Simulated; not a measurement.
Consider interstitial H in spinel ZnGa2O4, charge state +1. Computed with PBE, PAW (plane waves to 420 eV).

Cell of 56 host sites held at the relaxed PBE lattice; the Γ point alone; Fermi-Dirac width 0.01 eV, spin-restricted; finite-size errors left in. Static, classical nuclei. The charge state is imposed; whether it is stable for some Fermi level was not computed. Sites that were not tried may lie lower.

Barriers: single points on a 2×2×2 k-point mesh shifted by half a step at the bands' geometries.

Relaxed starting cell (atoms counted from 1):

```
CELL_PARAMETERS angstrom
      8.44821     0.00000     0.00000
      0.00000     8.44821     0.00000
      0.00000     0.00000     8.44821
ATOMIC_POSITIONS crystal
  Zn 0.99812 0.00159 0.49766
  Zn 0.26206 0.72883 0.27144
  Ga 0.37345 0.12594 0.37610
  Ga 0.62267 0.87501 0.37908
  Ga 0.85275 0.87857 0.12395
  Ga 0.11772 0.13989 0.12572
  O  0.15008 0.88783 0.11398
  O  0.36004 0.13645 0.13606
  O  0.61147 0.11295 0.38720
  O  0.13455 0.36937 0.13787
  O  0.38632 0.88649 0.39011
  O  0.36200 0.36386 0.36359
  O  0.88692 0.10923 0.11564
  O  0.13495 0.13834 0.36178
  Zn 0.99759 0.50492 0.99960
  Zn 0.25010 0.25075 0.75109
  Ga 0.37421 0.62559 0.87558
  Ga 0.62483 0.37665 0.87543
  Ga 0.87372 0.37617 0.62575
  Ga 0.12345 0.62385 0.62794
  O  0.11183 0.38629 0.61588
  O  0.36199 0.63766 0.63761
  O  0.61221 0.61437 0.88878
  O  0.13467 0.86435 0.63430
  O  0.38637 0.38724 0.88793
  O  0.36187 0.86532 0.86366
  O  0.88547 0.61479 0.61422
  O  0.13581 0.63978 0.86405
  Zn 0.50186 0.00590 0.99486
  Zn 0.74873 0.74906 0.75128
  Ga 0.87532 0.12777 0.87324
  Ga 0.12136 0.87622 0.86586
  Ga 0.37528 0.87604 0.62689
  Ga 0.62452 0.12631 0.62479
  O  0.61422 0.88761 0.61561
  O  0.86301 0.13691 0.63702
  O  0.11139 0.11326 0.88958
  O  0.63639 0.36385 0.63777
  O  0.88857 0.88618 0.89376
  O  0.86307 0.36452 0.86482
  O  0.38593 0.11388 0.61409
  O  0.63886 0.13809 0.86332
  Zn 0.49955 0.49942 0.50226
  Zn 0.74798 0.25110 0.25351
  Ga 0.87302 0.62619 0.37591
  Ga 0.12364 0.37465 0.37895
  Ga 0.37545 0.37453 0.12544
  Ga 0.62306 0.62266 0.12667
  O  0.61404 0.38585 0.11415
  O  0.86283 0.64327 0.13683
  O  0.10998 0.61096 0.39135
  O  0.62592 0.86415 0.13771
  O  0.88547 0.38794 0.38728
  O  0.86268 0.86522 0.35882
  O  0.38700 0.61110 0.11488
  O  0.63557 0.63765 0.36405
  H  0.26040 0.92094 0.09727
```
Cell charge +1.

End state 1 differs by these moves (Å; atoms that move under 0.08 Å are left out):

```
atom  element     Δx     Δy     Δz
----  -------  -----  -----  -----
2          Zn   0.06   0.00  -0.06
5          Ga   0.09  -0.02   0.00
7           O  -0.32   0.00   0.32
32         Ga   0.00   0.02  -0.09
57          H  -1.40   0.00   1.40
```

Predict the forward and backward barriers to end state 1 from PBE, PAW.

forward 0.11 eV, backward 0.11 eV; at the saddle point atom 57 has neighbours Ga at 2.07; O at 0.98; Zn at 2.14 Å. The saddle point's order was not checked, and it lies on a symmetry element of the cell, where a band can be held.
